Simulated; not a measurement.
Results of r²SCANh (plane waves, PAW) for antifluorite Li₂Se.

Run with plane-wave cutoff 520 eV, 8×8×8 k mesh, Fermi–Dirac smearing 0.01 eV, scalar-relativistic PAW data made under PBE.

Computed at the level's own relaxed cell.

Problem. Give the computed equilibrium volume per atom, pressure derivative B′ of the bulk modulus, band gap, equilibrium lattice constant a and smallest direct gap on the k points sampled.

Solution. 
* **equilibrium volume per atom**: 17.79 Å³/atom
* **pressure derivative B′ of the bulk modulus**: 3.9
* **band gap**: 3.99 eV (on the SCF k mesh) (indirect)
* **equilibrium lattice constant a**: 5.977 Å
* **smallest direct gap on the k points sampled**: 4.65 eV

Measured, for comparison: equilibrium volume per atom 18.02 Å³/atom, lattice constant a 6.002 Å (temperature not stated, no zero-point or thermal correction; as tabulated in Syrotyuk et al. (2015), arXiv:1510.06546). Computed (rounded) less measured: equilibrium volume per atom -1.3 %, lattice constant a -0.4 %. A static lattice is as a rule a little smaller and stiffer than an uncorrected measurement, which narrows the difference in the equilibrium volume per atom, lattice constant a and would widen misses of the other sign.

Spin–orbit coupling is not included.

Computed values are for the static lattice.
